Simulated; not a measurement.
## C on the 1x1 (111) surface of fcc Cu, one in a 2x1 cell, started at the site 'bridge Cu-Cu (span 2.6 Å)'

Method: PBE (plane waves to 420 eV, PAW).

Model: 9-atom slab, 6.2 Å thick at the start under the adsorbate (thin: gaps and levels are the slab's own), 6x12x1 mesh, Fermi-Dirac 0.1 eV, dipole correction, 4 atoms held, the rest relaxed; held to the start's symmetry, so lower structures may exist; spin-polarised, no spin-orbit, no U, no dispersion correction. The starting moment vanished. At the end it is bonded to 3 Cu. In PBE it is, or lies within 0.03 eV of, the lowest of the starts that converged.

* **adsorption energy against an atom of graphite**: 3.56 eV
* **work function of the top face**: 6.17 eV
* **change of the work function**: 1.40 eV
* **change of the step from the bottom to the top vacuum level, against the clean slab**: 1.33 eV
* **energy released by relaxation**: 0.95 eV
* **height of the binding atom over the mean of the host atoms within 0.3 Å of the top one**: 1.122 Å
* **magnetic moment of the cell**: 0.00 μB
* **nearest host atoms of the binding atom**: one Cu at 1.85 Å, two Cu at 1.90 Å
* **largest move of a host atom**: 0.13 Å
* **note**: the adsorbate left its starting site by 0.8 Å
* **cost**: roughly 30 core-minutes

A negative adsorption energy means that the adsorbate is more stable on the surface than in its reference.
